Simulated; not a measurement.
Input and output of a self-consistent single point for CrAgSe₂ (R3m, 4 atoms in the cell) (unnamed code).

Computed with PBEsol, default PAW files made with PBE (plane waves; the unnamed code).

The change in words: lattice scaled by 0.98; kpoints.mp_grid.grid: 6 6 6 → 13 13 13. Reference geometry:
```
CrAgSe2
1.0
    1.87688     1.08362     7.05254
   -1.87688     1.08362     7.05254
    0.00000    -2.16723     7.05254
Cr Ag Se
1 1 2
Direct
  0.00248   0.00248   0.00248
  0.84918   0.84918   0.84918
  0.72911   0.72911   0.72911
  0.26580   0.26580   0.26580
```
Moments meant for the start (each program seeds them in its own way; μB, in the order of the atoms Cr Ag Se Se): 3.0 0.0 0.0 0.0.

Reference input (self-consistent single point, DFT, PBEsol, plane waves, default PAW files made with PBE): basis.ecutwfc = 420 eV; kpoints.mp_grid.grid = 6 6 6; hamiltonian.xc = pbesol; hamiltonian.pseudopotentials = {kind: paw} (the program's default PAW files); magnetization.spin_polarized = true; scf.occupations.method = fermi_dirac; scf.occupations.width = 0.05 eV. This run's input differs from it in these lines:

Unnamed-code input:
```diff
@@ -3,5 +3,5 @@
   lattice:
-    - [1.876878, 1.083616, 7.052540]
-    - [-1.876878, 1.083616, 7.052540]
-    - [0.000000, -2.167231, 7.052540]
+    - [1.839340, 1.061944, 6.911489]
+    - [-1.839340, 1.061944, 6.911489]
+    - [0.000000, -2.123886, 6.911489]
   atoms:
@@ -15,3 +15,3 @@
   mp_grid:
-    grid: [6, 6, 6]
+    grid: [13, 13, 13]
 hamiltonian:
```

Output (repeated stretches shortened):

```
SCF iter   1: F=—  HF=-21722.061195 eV  |F-HF|=—  |Δ(HF+E_count)|=         —  Δρ=4.17e-2 (↑4.17e-2 ↓2.16e-2)  dr2=6.14e0  dr2_m=3.23e-1  M=3.001 μB ∫|m|=3.301 μB  β_m=0.30  ethr=3.10e-3  ⟨swp⟩=5.4  Hψ=63657  notcnv=0  defer=24
Mixer restart at iter 1: flushing history
all-band conjugate gradients solve this SCF's bands
preconditioner: auto → Kerker (q_TF=auto, 2.630 Å⁻¹)
   [... lines left out ...]
SCF iter  13: F=—  HF=-21721.029578 eV  |F-HF|=—  |Δ(HF+E_count)|=   1.84e-8  Δρ=3.82e-6 (↑3.28e-6 ↓3.82e-6)  dr2=1.36e-7  dr2_m=5.32e-10  M=3.000 μB ∫|m|=3.363 μB  β_m=0.95  ethr=1.08e-9  ⟨swp⟩=1.5  Hψ=23581  notcnv=0  defer=1038
SCF iter  14: F=-21721.029578 eV  HF=-21721.029578 eV  |F-HF|=4.75e-8  |Δ(HF+E_count)|=   6.15e-9  Δρ=3.28e-6 (↑3.28e-6 ↓2.72e-6)  dr2=5.52e-8  dr2_m=1.09e-10  M=3.000 μB ∫|m|=3.363 μB  ethr=1.54e-10  ⟨swp⟩=9.0  Hψ=65411  notcnv=0
SCF 1 converged in 14 iterations: F = -21721.029578 eV  dr2 = 5.52e-8
Magnetization: 3.0001 μB (34.0000 up, 31.0000 down)
Absolute magnetization: 3.3566 μB (∫|ρ↑−ρ↓|, with the PAW one-centre terms)
Spin contamination: 0.0867 ħ² per cell (⟨S²⟩ above its minimum at these occupations)
Per-site moments (μB) at R_I (Å): [(2.744255597945375, 1.015152349510479), (-0.00010260297015374406, 1.0269548242346296), (-0.07375036301031083, 1.015152349510479), (-0.03944404800289474, 1.061214037256303)]
Free energy (F): -21721.029578 eV
Internal energy: -21721.029248 eV  (E = F + TS)
E sigma→0 (E₀):  -21721.029413 eV
Entropy (-TS):   -0.000330 eV (-0.082 meV/atom)
Fermi energy:    11.445339 eV
--- Forces (eV/Å), atoms counted from 1 ---
  atom   1  Cr     0.00000000    -0.00000003    -0.61402525
   [... lines left out ...]
  atom   4  Se     0.00000000     0.00000001     0.18791609
--- Stress (GPa, compression-positive) ---
       -0.039873       0.000000       0.000000
        0.000000      -0.039873      -0.000000
        0.000000      -0.000000      -0.055683
  P = ⅓ Tr σ = -0.0451 GPa (-0.451 kbar)
  The stress holds the Pulay correction. Without it, at fixed plane waves, as pw.x and ABINIT print it: P = -0.0805 GPa
```

The run converged in 14 iterations. Against the reference run the free energy goes down by 20.0 meV/atom, the pressure goes from -4.34 to -0.05 GPa, the largest force goes from 0.509 to 0.614 eV/Å and the size of the net moment stays at 0.75 μB/atom.

The starting cell comes from a database of computed structures (which also holds hypothetical and non-ambient phases and stackings), without a prior relaxation at this level. Its lattice was rescaled by up to half a per cent. One atom was moved a little off its site on purpose. For this run, on top of that: lattice scaled by 0.98. With one magnetic atom in the cell only a parallel order is possible. The unnamed code's pressure includes its estimate of the finite-basis (Pulay) stress.

Cost on one core of a shared machine: roughly 2 min.
